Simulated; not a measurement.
**rock-salt ScAs (0 0 1) on germanium (0 0 1) (film strained to the substrate, faces as cut)**

A periodic stack without vacuum, rock-salt ScAs (0 0 1) on germanium (0 0 1) (film strained to the substrate, faces as cut): substrate slab Ge12, film As4Sc4, surface cells [[1, 0], [1, 1]] and [[1, 0], [1, 1]], film strained by +5.0 and +5.0 %, faces Ge/Ge and AsSc/AsSc as cut (like faces can put a slab off its formula).

The start was prepared with a machine-learned potential, and the result is one local minimum, with the in-plane cell held and forces under 0.04 eV/Å; the film can end far from its bulk form.

These are PBE (plane waves to 420 eV, PAW) values and carry that method's errors. Spin–orbit coupling is left out; the runs are not spin-polarised; PBE gaps are too small against experiment. Its k-point mesh 8×8×1, Fermi–Dirac width 0.05 eV.

| Quantity | Value |
|---|---|
| interface area | 16.6 Å² |
| period | 28.49 Å |
| gaps between the outermost planes at the two interfaces | 2.24 and 2.24 Å |
| As–Ge contacts across the interfaces within 1.22 times the sum of covalent radii | 2, mean 2.66 Å |
| Ge–Sc contacts across the interfaces within 1.22 times the sum of covalent radii | 2, mean 2.81 Å |

```
CELL_PARAMETERS angstrom
      4.07098     0.00002    -0.12605
     -0.00008     4.07294    -0.00168
      0.82651    -0.01137    28.47995
ATOMIC_POSITIONS crystal
  Ge 0.83811 0.07801 0.08904
  Ge 0.33191 0.22742 0.04099
  Ge 0.34904 0.59478 0.19143
  Ge 0.84734 0.57877 0.14075
  Ge 0.85056 0.09261 0.29268
  Ge 0.34930 0.09435 0.24207
  Ge 0.35387 0.59415 0.39391
  Ge 0.85264 0.59294 0.34330
  Ge 0.85574 0.07855 0.49524
  Ge 0.35417 0.09519 0.44456
  Ge 0.37304 0.73001 0.59490
  Ge 0.86691 0.57826 0.54696
  As 0.10056 0.00551 0.77121
  As 0.62510 0.48393 0.67335
  As 0.07307 0.98527 0.96243
  As 0.59818 0.50557 0.86457
  Sc 0.59422 0.50765 0.76999
  Sc 0.13143 0.00059 0.67869
  Sc 0.56710 0.50186 0.95714
  Sc 0.10481 0.00793 0.86571
```
